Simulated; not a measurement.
```yaml
crystal:
  lattice:
    - [0.00000, 5.67360, 5.67360]
    - [5.69974, -0.00962, 5.68323]
    - [5.69974, 5.68323, -0.00962]
  atoms:
    - { symbol: Ga, position: [0.99828, 0.00172, 0.00172] }
    - { symbol: Ga, position: [0.99369, 0.02007, 0.49254] }
    - { symbol: Ga, position: [0.99369, 0.49254, 0.02007] }
    - { symbol: Ga, position: [0.01538, 0.48462, 0.48462] }
    - { symbol: Ga, position: [0.49828, 0.00172, 0.00172] }
    - { symbol: Ga, position: [0.49369, 0.02007, 0.49254] }
    - { symbol: Ga, position: [0.49369, 0.49254, 0.02007] }
    - { symbol: Ga, position: [0.51538, 0.48462, 0.48462] }
    - { symbol: P, position: [0.12380, 0.12620, 0.12620] }
    - { symbol: P, position: [0.12525, 0.12480, 0.62469] }
    - { symbol: P, position: [0.12525, 0.62469, 0.12480] }
    - { symbol: Sb, position: [0.12464, 0.62536, 0.62536] }
    - { symbol: P, position: [0.62380, 0.12620, 0.12620] }
    - { symbol: P, position: [0.62525, 0.12480, 0.62469] }
    - { symbol: P, position: [0.62525, 0.62469, 0.12480] }
    - { symbol: Sb, position: [0.62464, 0.62536, 0.62536] }
```

The mixing enthalpy is taken against the end members in the zinc blende type, relaxed in the same cell and mesh.

Level of theory: PBE (plane waves to 420 eV, PAW). No spin–orbit coupling; with elements this heavy it can move edges by tenths of an eV. Its k-point mesh 4×4×4, Fermi–Dirac width 0.01 eV.

### Question
Give the composition and order of this alloy cell, and its volume, bond lengths, mixing enthalpy and gap.

### Answer
A 16-atom cell of Ga(P,Sb) started in the zinc blende structure, site fractions P 0.750, Sb 0.250, short-range order -0.11 in the first shell of the mixed sites (0 is random, a negative value favours unlike neighbours), space group Amm2 at the end, an ordered arrangement that its symmetry holds.
| Item | Result |
|---|---|
| volume per atom | 23.01 Å³ |
| Ga–P bonds | 2.427 Å on average, from 2.370 to 2.479 (24) |
| Ga–Sb bonds | 2.582 Å on average, from 2.569 to 2.596 (8) |
| mixing enthalpy per site of the mixed sublattice | 133 meV |
| departure of the mean lattice parameter from Vegard's line | under 0.15 %, inside the noise of the relaxations |
| PBE gap over the mesh and listed points off it | 0.09 eV |
